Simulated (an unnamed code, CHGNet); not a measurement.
For MoS2 (R3m, No. 160, 3 atoms in the cell; start mp-1434; the 3R polytype, a stacking variant of the more common 2H phase), the machine-learned potential CHGNet-r²SCAN (trained on r²SCAN data) gives:

| Item | Value |
|---|---|
| lattice constant a | 3.185 Å |
| c axis length | 19.570 Å |

Q: What does r²SCAN+rVV10 (plane waves, PAW; the unnamed code) give for the same quantities?

A: 
- lattice constant a: 3.175 Å (decreases by 0.3 %)
- lattice parameter c: 18.588 Å (drops by 5.0 %)

Changes are worked out from the printed values.

Unless a cell is named, each level is at its own relaxed cell (CHGNet-r²SCAN 19.11, r²SCAN+rVV10 18.03 Å³/atom).

The crystal itself was run without spin with r²SCAN+rVV10; a magnetic state was not tried in these runs.

Caveats: the relaxation could not lower the start's symmetry, so the cell can be a saddle point above a distorted one (CHGNet-r²SCAN). The unnamed code's density-functional and Hartree–Fock values are scalar-relativistic unless marked +SOC, with PAW data made under PBE.

A start named mp-… is a Materials Project structure, which need not be a measured phase.
